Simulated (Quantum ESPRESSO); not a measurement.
Quantum ESPRESSO is run on Fe₂Ni (P-3m1, 3 atoms in the cell), and the run fails. The aim is a self-consistent single point with DFT, PBEsol, plane waves, PSlibrary ultrasoft (PBE) pseudopotentials.

Cell that was meant: a = 2.5177 Å, b = 2.5177 Å, c = 6.2666 Å, α = 90.00°, β = 90.00°, γ = 120.00°.

Part of the input:

```fortran
Ni    0.0000000000    0.0000000000    0.0000000000
K_POINTS {automatic}
12 12 5  0 0 0
CELL_PARAMETERS {angstrom}
    2.51769000     0.00000000     0.00000000
   -1.25884500     2.18038300     0.00000000
    0.00000000     0.00000000     6.26658000
```

Output, abridged:

```
     file Fe.pbe-n-rrkjus_psl.1.0.0.UPF: wavefunction(s)  3D renormalized
     file Ni.pbe-n-rrkjus_psl.1.0.0.UPF: wavefunction(s)  3D renormalized

 %%%%%%%%%%%%%%%%%%%%%%%%%%%%%%%%%%%%%%%%%%%%%%%%%%%%%%%%%%%%%%%%%%%%%%%%%%%%%%
     Error in routine cell_base_init (2):
     redundant data for cell parameters
 %%%%%%%%%%%%%%%%%%%%%%%%%%%%%%%%%%%%%%%%%%%%%%%%%%%%%%%%%%%%%%%%%%%%%%%%%%%%%%

     stopping ...
```

**Question.** From the messages shown, name the fault and mend the input.

**Answer.** The fault is the cell or its scale given twice. The `&SYSTEM` block already sets the lattice by `ibrav = 4` with `A` and `C`, and `CELL_PARAMETERS` gives the same lattice again, which the program refuses even though the two agree. To fix it, keep one definition. The program stopped before any SCF iteration.

An input that runs soundly differs in these lines (not the only fix; some lines may just follow from the change or write a value another way):
```diff
-CELL_PARAMETERS {angstrom}
-    2.51769000     0.00000000     0.00000000
-   -1.25884500     2.18038300     0.00000000
-    0.00000000     0.00000000     6.26658000
```

With that input, the run converged in 30 iterations: free energy E − TS -3020.7191 eV; Fermi level (on the code's own zero) 12.96 eV; pressure -8.18 GPa; largest force (vector length) 0.055 eV/Å; size of the cell's spin moment 5.76 μB (DFT, PBEsol, plane waves, PSlibrary ultrasoft (PBE) pseudopotentials).

On the sound input: the starting cell comes from a database of computed structures (which also holds hypothetical and non-ambient phases and stackings), without a prior relaxation at this level. The magnetic order is the one reached from the typed start; others were not searched systematically. With a pressure of about -8 GPa the cell is away from its equilibrium volume at this level.
